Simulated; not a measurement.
```xyz
2
Lattice="0.0000 2.2658 2.2313 2.2658 0.0000 2.2313 2.2658 2.2658 0.0000" Properties=species:S:1:pos:R:3 pbc="T T T"
B      0.0000     0.0000     0.0000
P      1.1329     1.1329     1.1157
```

Calculation: PBE with spin-orbit coupling, rigid bands (plane waves, PAW). Condition of this run: uniaxial stress along [001] of 4 GPa (compression positive) (the target of the relaxation). Geometry: cell and atoms relaxed with PBEsol, then loaded as said.

What conductivity effective mass do dilute electrons have at 300 K?

0.24 (x), 0.24 (y), 1.40 (z) mₑ.

Predict the hole conductivity mass (n e² τ/σ) at 300 K, by direction if it differs.

0.35 (x), 0.35 (y), 0.50 (z) mₑ.

And the band gap?

0.98 eV at this level; semilocal functionals usually fall short of the measured gap.

Rigid bands, one relaxation time for all states, no polarons. Geometry: cell and atoms relaxed with PBEsol.
